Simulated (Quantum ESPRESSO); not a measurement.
Worked example: self-consistent single point of YOF (R-3m, 6 atoms in the cell) in Quantum ESPRESSO.

Computed with PBEsol, GBRV 1.5 ultrasoft (PBESOL) pseudopotentials (plane waves; Quantum ESPRESSO).

```xyz
6
Lattice="1.9142 1.1052 6.3508 -1.9142 1.1052 6.3508 0.0000 -2.2103 6.3508" Properties=species:S:1:pos:R:3 pbc="T T T"
Y      0.0000     0.0000    14.1286
Y      0.0000     0.0000     4.9237
O      0.0000     0.0000    11.8347
O      0.0000     0.0000     7.2177
F      0.0000     0.0000     2.4868
F      0.0000     0.0000    16.5656
```

Reference input (self-consistent single point, DFT, PBEsol, plane waves, GBRV 1.5 ultrasoft (PBESOL) pseudopotentials): ecutwfc = 40 Ry; ecutrho = 320 Ry; occupations = smearing; smearing = fermi-dirac; degauss = 0.000734986 Ry; potentials = {Y: y_pbesol_v1.4.uspp.F.UPF, O: o_pbesol_v1.2.uspp.F.UPF, F: f_pbesol_v1.4.uspp.F.UPF}; K_POINTS = automatic 8 8 8 0 0 0; conv_thr = 1e-10 Ry. This run's input differs from it in these lines:

```diff
@@ -33,3 +33,3 @@
 K_POINTS automatic
-8 8 8  0 0 0
+10 10 10  0 0 0
 CELL_PARAMETERS angstrom
```

The program printed (abridged):

```
     Self-consistent Calculation

     iteration #  1     ecut=    40.00 Ry     beta= 0.70

     total energy              =    -347.16255146 Ry
     estimated scf accuracy    <       1.51566426 Ry

     iteration #  2     ecut=    40.00 Ry     beta= 0.70

     total energy              =    -347.15321142 Ry
     estimated scf accuracy    <       3.72375253 Ry

     iteration #  3     ecut=    40.00 Ry     beta= 0.70

     total energy              =    -347.90528473 Ry
     estimated scf accuracy    <       0.11435198 Ry

   [... 7 blocks of this kind left out ...]

     iteration # 11     ecut=    40.00 Ry     beta= 0.70

     total energy              =    -347.92080946 Ry
     estimated scf accuracy    <          1.7E-09 Ry

     iteration # 12     ecut=    40.00 Ry     beta= 0.70
     End of self-consistent calculation

     Number of k-points >= 100: set verbosity='high' to print the bands.

     the Fermi energy is     9.7922 ev

!    total energy              =    -347.92080946 Ry
     estimated scf accuracy    <          2.0E-11 Ry
     smearing contrib. (-TS)   =       0.00000000 Ry
     internal energy E=F+TS    =    -347.92080946 Ry

     convergence has been achieved in  12 iterations

     Forces acting on atoms (cartesian axes, Ry/au):

     atom    1 type  1   force =     0.00000000    0.00000000   -0.00943560
     atom    2 type  1   force =     0.00000000    0.00000000    0.00943560
     atom    3 type  2   force =     0.00000000    0.00000000    0.00279158
     atom    4 type  2   force =     0.00000000    0.00000000   -0.00279158
   [... lines left out ...]

     Total force =     0.014114     Total SCF correction =     0.000013

          total   stress  (Ry/bohr**3)                   (kbar)     P=      -60.03
  -0.00041215  -0.00000000  -0.00000000          -60.63       -0.00       -0.00
  -0.00000000  -0.00041215   0.00000000           -0.00      -60.63        0.00
  -0.00000000   0.00000000  -0.00040000           -0.00        0.00      -58.84

   JOB DONE.
```

The run converged in 12 iterations. Against the reference run the free energy hardly moves (within 1 meV/atom), the pressure stays at -6.00 GPa, the largest force stays at 0.243 eV/Å and the gap on the mesh goes from 4.978 to 4.948 eV.

The starting cell comes from a database of computed structures (which also holds hypothetical and non-ambient phases and stackings), without a prior relaxation at this level. Its lattice was rescaled by a random factor within 2.5 % of one. With a pressure of about -6 GPa the cell is away from its equilibrium volume at this level. Another mesh or the band path of this cell gives a smaller gap, so this value is not converged in the mesh.

Cost on one core of a shared machine: roughly 5 min.
